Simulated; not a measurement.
Results of HSE06 (plane waves, PAW) for Al₂O₃ (C2/m, No. 12, 10 atoms in the cell; start mp-7048; a measured phase of this formula has another space group).

Numerical settings: plane-wave cutoff 500 eV, 8×8×4 k mesh (along the axes of the cell as run), gaussian smearing 0.02 eV, scalar-relativistic PAW data made under PBE.

Cell (relaxed with r²SCAN):

```cif
data_Al8O12
_chemical_formula_sum 'Al8 O12'
_space_group_name_H-M_alt 'C2/m'
_space_group_IT_number 12
_space_group_name_Hall '-C 2y'
_cell_length_a 11.80660
_cell_length_b 2.90951
_cell_length_c 5.62032
_cell_angle_alpha 90.000
_cell_angle_beta 104.055
_cell_angle_gamma 90.000
loop_
_atom_site_label
_atom_site_type_symbol
_atom_site_symmetry_multiplicity
_atom_site_Wyckoff_symbol
_atom_site_fract_x
_atom_site_fract_y
_atom_site_fract_z
_atom_site_occupancy
Al1 Al 4 i 0.09044 0.00000 0.79576 1
Al2 Al 4 i 0.15799 0.50000 0.31721 1
O1 O 4 i 0.16066 0.00000 0.10890 1
O2 O 4 i 0.49513 0.00000 0.25723 1
O3 O 4 i 0.17346 0.00000 0.56698 1
```
(The calculation used a cell of 10 atoms; values per cell refer to that cell.)

Question: Estimate the band gap that the calculation returns.

Answer: 
- band gap: 6.57 eV (on the SCF k mesh)

Note: cell and atoms aren't relaxed at this level (largest force component 0.04 eV/Å, pressure -0.6 GPa).

The computed numbers hold no vibrational or temperature effects.

A start named mp-… is a Materials Project structure, which need not be a measured phase.
